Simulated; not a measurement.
A computed series for V2N: element substitutions

Base system: V2N (space group P-31m, No. 162; a = 4.850 Å, c = 4.490 Å; a cell from a computed database, its experimental status unchecked).

Each row replaces one element on all its sites; cell and atoms are relaxed.

Method: DFT with PBEsol, PAW potentials and a 420 eV plane-wave cutoff, no SOC.

```
case    c/a ratio  lattice parameter a
------  ---------  -------------------
base        0.926              4.850 Å
N → F       0.932              5.265 Å
N → P       0.862              5.621 Å
V → Zr      0.921              5.600 Å
```

No phonon test of stability was made. As relaxed here, V2F, V2P and Zr2N are hypothetical phases, not in the database extracts checked. Starting moments died away, wholly or in part, for N → F, the base and N → P; another magnetic solution may exist. No Hubbard U is applied, and correlation can decide whether such a compound is a metal. The final runs are not spin-polarised. An odd electron count without spin: V2F, V2N, V2P and Zr2N.
